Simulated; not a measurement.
## Equilibrium volume per atom of MgTe (model structure, started from the litharge type, P4/nmm, No. 129, 4 atoms in the cell) at several levels of theory

No measured value is used here. The cell relaxed to weakly bound, puckered sheets stacked along c, and the volumes differ mostly through the sheet spacing: c is 6.30 Å with PBE, 4.92 Å with PBEsol and 4.18 Å with PBE-D3(BJ), while a stays between 5.53 and 5.67 Å. The spread is thus no guide to MgTe's densely bonded phases.

| level (code) | value (Å³/atom) |
|---|---|
| PBE | 50.71 |
| PBEsol | 38.48 |
| PBE-D3(BJ) | 32.02 |

The program's density-functional and Hartree–Fock values are scalar-relativistic unless marked +SOC, with PAW data made under PBE.

A model structure was made by putting elements into a prototype or built by hand; it is no filed structure, need not be a known phase, and can be a saddle point held by its symmetry.

The program is a quantum-chemistry and plane-wave code.
